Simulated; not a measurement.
## A computed series for Ag: response to strain

The parent structure is Ag in the fcc (Cu type) structure (space group Fm-3m, No. 225; relaxed with 0.1 eV smearing).

```
Ag
1.0
    0.00000     2.07416     2.07416
    2.07416     0.00000     2.07416
    2.07416     2.07416     0.00000
Ag
1
Direct
  0.00000   0.00000   0.00000
```

Cartesian axes are those of the cell as printed.

Strains are applied to the cell and any free atomic positions relax.

Level of theory: Kohn–Sham DFT with the PBE functional, run with PAW and 420 eV plane waves, without spin-orbit coupling.

Notes on the quantities. energy relative to the base: free energy F.

```
variant                         energy relative to the base    pressure  shortest interatomic distance       space group
------------------------------  ---------------------------  ----------  -----------------------------  ----------------
base                                             0 meV/atom     0.0 GPa                        2.933 Å   Fm-3m (No. 225)
isotropic strain −2.46 %                       +31 meV/atom     8.4 GPa                        2.861 Å   Fm-3m (No. 225)
isotropic strain +1.46 %                         (withheld)  (withheld)                        2.976 Å   Fm-3m (No. 225)
uniaxial strain ε_xx = +4.92 %                 +13 meV/atom    -3.7 GPa                        2.933 Å  I4/mmm (No. 139)
tensor shear ε_yz = −2.82 %                   +7.2 meV/atom     0.3 GPa                        2.851 Å     Immm (No. 71)
tensor shear ε_yz = −1.59 %                   +2.2 meV/atom     0.1 GPa                        2.887 Å     Immm (No. 71)
```

Task: What belongs in the blanks?

Result: 
- isotropic strain +1.46 %, energy relative to the base: +9.0 meV/atom
- isotropic strain +1.46 %, pressure: -3.5 GPa

Whether these cells are dynamically stable was not tested.
